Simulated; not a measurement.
The parent structure is SiC in the zinc blende structure (space group F-43m, No. 216; a = 4.380 Å). Axes: x, y, z lie along the cube axes.

All numbers come from DFT with PBE, PAW potentials and a 420 eV plane-wave cutoff, spin-orbit coupling left out.

Now apply this change: uniaxial strain ε_zz = +2.50 %, all other strain components held at zero, atoms relaxed at fixed cell.

### Question
Predict the stress tensor and what it implies for the stiffness.

### Answer
Stress of the strained cell less that of the base (GPa, compression positive):
```
  -2.84    0.00    0.00
   0.00   -2.84    0.00
   0.00    0.00   -9.44
```

Then −Δσ_ii/ε with ε = 0.0250 gives secant stiffness values (nonlinear terms included at this strain): C33 ≈ 377 GPa, C13 ≈ 114 GPa and C23 ≈ 114 GPa.

As a check, the harmonic strain energy −½ V₀ Δσ:ε is 7.7 meV/atom; the computed energy rise is 7.8 meV/atom.

Stability against distortions was not tested.
